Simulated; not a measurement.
For L1₀ (CuAu-type) CoPt, revPBE (PAW) gives:

lattice parameter a: 2.707 Å
c axis length: 3.753 Å
magnetic moment on the Co site: 1.99 μB

What does LC-ωPBE (PAW) give for the same quantities?


- lattice constant a: 2.662 Å (shrinks by 1.7 %)
- lattice parameter c: 3.681 Å (drops by 1.9 %)
- magnetic moment on the Co site: 2.34 μB (increases by 0.35 μB)

For comparison: lattice constant a 2.694 Å (measured, temperature not stated, no zero-point or thermal correction, P4/mmm two-atom cell, a_fct/√2; as tabulated in Karoui et al. (2013), arXiv:1204.5845); lattice parameter c 3.707 Å (measured, temperature not stated, not corrected to a static lattice; as tabulated in Karoui et al. (2013), arXiv:1204.5845).

Changes are worked out from the printed values.

Unless a cell is named, each level is at its own relaxed cell (revPBE 13.75, LC-ωPBE 13.04 Å³/atom).

Levels without +SOC leave out spin–orbit coupling, which shifts energies and cells of such heavy elements.

Spin-polarised runs: revPBE (parallel moments), LC-ωPBE (parallel moments).

The program's density-functional and Hartree–Fock values are scalar-relativistic unless marked +SOC, with PAW data made under PBE.
